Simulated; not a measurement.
Input:

```yaml
crystal:
  lattice:
    - [5.01040, 0.00000, 0.00000]
    - [2.50520, 4.33913, 0.00000]
    - [2.50520, -1.44638, 3.91788]
  atoms:
    - { symbol: Ba, position: [0.00000, 0.00000, 0.00000] }
    - { symbol: Te, position: [0.00000, 0.50000, 0.50000] }
```

No spin polarisation.

Method: PBEsol (plane waves to 420 eV, PAW, without spin-orbit coupling). k-mesh 8×8×8 (Γ-centred); smearing 0.05 eV (Fermi–Dirac).

Problem. Predict the smallest direct gap, valence-band top at Γ, in-plane stress and hole mass.

Solution. The smallest direct gap comes out as 1.79 eV, the valence-band top at Γ (three highest levels, from the VBM) comes out as 0.00, -0.13, -0.13 eV and the mean in-plane stress (compression positive) is -0.9 GPa. The hole mass is 0.23 mₑ out of plane, 0.53 mₑ in plane (at Γ).

With Te present, leaving out spin-orbit coupling can change the band edges. The cells carry an imposed strain or load. Masses are band curvatures over ±0.01 Å⁻¹ around the edge. No phonon test of stability was made. The cell was made from BaTe in the rock salt structure (space group Fm-3m, No. 225) by this change: biaxial strain +2.08 %, plane normal [111], relaxed out of plane.

The program is a code for electronic structure.
